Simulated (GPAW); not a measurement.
**Several settings converged on Ru (P6_3/mmc, 2 atoms in the cell)**

```xyz
2
Lattice="1.3509 -2.3399 0.0000 1.3509 2.3399 0.0000 0.0000 0.0000 4.2672" Properties=species:S:1:pos:R:3 pbc="T T T"
Ru     1.3509     0.7800     1.0668
Ru     1.3509    -0.7800     3.2004
```

Base method: PBE, GPAW PAW datasets PBE (gpaw-data 1.0.1) (plane waves; GPAW).

Base settings: mode = pw; ecut = 600 eV; xc = PBE; kpts = 6 6 4; mesh shift (steps) = 0 0 0; occupations.name = fermi-dirac; occupations.width = 0.1 eV; nbands = -8; convergence.density = 1e-05 e/electron; convergence.energy = 1e-05 eV/electron.

Core times come from one kind of shared machine, to one figure; runs under 30 s give none.

**Zone-centre phonons against the cutoff**

In this ladder: symmetry.symmorphic = default; symmetry.tolerance = default; symmetry.point_group = false; displacement = 0.02 Å.

The mesh stays at the base's, so the ladder's end is converged at best in this setting alone.

Frequencies are those of the unrelaxed cell, without the LO-TO term of polar crystals.

Only quantities that move along the ladder and can be compared are tabulated.

| ecut | highest zone-centre frequency (cm⁻¹) | core time / last (rough) |
|---|---|---|
| 300 eV | 229.0 | 0.3 |
| 360 eV | 230.7 | 0.3 |
| 420 eV | 235.7 | 0.5 |
| 600 eV | 234.2 | 0.4 |
| 900 eV | 234.1 | 1 |

Coarsest ecut that holds the highest zone-centre frequency within 1 cm⁻¹ of the last step, with all finer ones: 600 eV, at about 0.4 of the last step's time; the step before is off by 1.7 cm⁻¹.

**Zone-centre phonons against the mesh**

In this ladder: symmetry.symmorphic = default; symmetry.tolerance = default; symmetry.point_group = false; displacement = 0.02 Å.

Frequencies are those of the unrelaxed cell, without the LO-TO term of polar crystals.

Only quantities that move along the ladder and can be compared are tabulated.

```tsv
kpts	highest zone-centre frequency (cm⁻¹)	core time / last (rough)
4 4 2	279.7	0.07
6 6 3	256.3	0.2
9 9 5	266.9	0.8
11 11 6	265.5	1
```

Coarsest kpts that holds the highest zone-centre frequency within 10 cm⁻¹ of the last step, with all finer ones: 9 9 5, at about 0.8 of the last step's time. 6 6 3 comes within 10 cm⁻¹ only by chance, since the finer 6 6 4 mesh gives 234.2 cm⁻¹ (the 600 eV row of the cutoff ladder).

**The force threshold of a relaxation**

On Ru (P-3m1, 2 atoms in the cell): one atom moved by 0.15 angstrom.

In this ladder: optimizer = LBFGS.

The mesh stays at the base's, so the ladder's end is converged at best in this setting alone.

Only quantities that move along the ladder and can be compared are tabulated.

| fmax | free energy less the last step's (meV/atom) | largest force left (eV/Å) | relaxation steps |
|---|---|---|---|
| 0.2 eV/Å | 0.78 | 0.1778 | 2 |
| 0.05 eV/Å | 0.00 | 0.0124 | 3 |
| 0.02 eV/Å | 0.00 | 0.0124 | 3 |
| 0.001 eV/Å | 0.00 | 0.0009 | 6 |

Coarsest fmax that holds the free energy within 0.5 meV/atom of the last step, with all finer ones: 0.05 eV/Å; the step before is off by 0.78 meV/atom.

On the base run: the starting cell has typed, rounded lattice constants, without a prior relaxation at this level. Its lattice was rescaled by up to half a per cent. Spin polarisation is off. In the base run, with a pressure of about 7 GPa the cell is away from its equilibrium volume at this level. Without a gap this mesh is coarse (it stands for a supercell whose shortest vector is 16 Å).
